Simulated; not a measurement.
Start from LaBr2 (space group P6_3/mmc, No. 194; a = 4.0937 Å, c = 13.8585 Å; ferromagnetic; layered, stacked along the Cartesian z axis). Axes: x lies along a and z along c of the hexagonal cell.

Computed with Kohn–Sham DFT with the r2SCAN+rVV10 functional, run with PAW and 500 eV plane waves, no spin-orbit coupling.

Modification: the cell is compressed by 4.55 % along y with no lateral relaxation; the atoms relax in the strained cell.

Predict the stress tensor and what it implies for the stiffness.

Stress of the strained cell less that of the base (GPa, compression positive):
```
    0.9     0.0     0.0
    0.0     2.7     0.0
    0.0     0.0     0.5
```

Then −Δσ_ii/ε with ε = -0.0455 gives secant stiffness values (nonlinear terms included at this strain): C22 ≈ 59 GPa, C12 ≈ 20 GPa and C23 ≈ 10 GPa.

As a check, the harmonic strain energy −½ V₀ Δσ:ε is 13 meV/atom; the computed energy rise is 12 meV/atom.

The magnetic state is the one reached from the starting moments; the real material's order can differ, and small cells can't hold many antiferromagnetic ones. Whether these cells are dynamically stable was not tested.
